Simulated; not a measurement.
Base system: MgTe in the zinc blende structure (space group F-43m, No. 216; a = 6.5094 Å). Axes: x, y, z lie along the cube axes.

Structures relaxed with PBE/PAW, no spin-orbit coupling.

Base:

Simulated powder pattern, Cu Kα1, λ = 1.54056 Å (kinematic, ideal powder, no thermal factors, no anomalous dispersion; the 14 strongest lines at most, above 2 %, up to 2θ = 90°):

```
2θ (°)  I/Imax (%)    hkl
------  ----------  -----
23.65          100  (111)
27.38           31  (200)
39.11           55  (220)
46.22           49  (311)
48.40          8.5  (222)
56.50          9.3  (400)
62.10           20  (331)
63.90           11  (420)
70.86           19  (422)
75.89           15  (511)
84.04          5.9  (440)
88.87           15  (531)
```

It is then changed as follows: the cell is compressed by 2.50 % along z with no lateral relaxation, atoms relaxed at fixed cell.

Q: How do the reflections move or split?

A: 
Simulated powder pattern, Cu Kα1, λ = 1.54056 Å (kinematic, ideal powder, no thermal factors, no anomalous dispersion; the 14 strongest lines at most, above 2 %, up to 2θ = 90°):

```tsv
2θ (°)	d (Å)	I/Imax (%)	hkl
23.86	3.726	100	(111)
27.38	3.255	21	(200)
28.10	3.173	9.8	(020)
39.11	2.301	19	(202)
39.63	2.272	36	(220)
46.33	1.958	33	(311)
47.25	1.922	16	(131)
48.84	1.863	8.5	(222)
56.50	1.627	6.3	(400)
62.20	1.491	6.8	(313)
62.95	1.475	13	(331)
71.21	1.323	12	(422)
72.27	1.306	6.0	(242)
75.97	1.252	7.5	(511)
```

The indices refer to the base's conventional cell; one index is shown for lines that coincide. The space group is now I-4m2 (No. 119).

The cells carry an imposed strain or load. Stability against distortions was not tested.
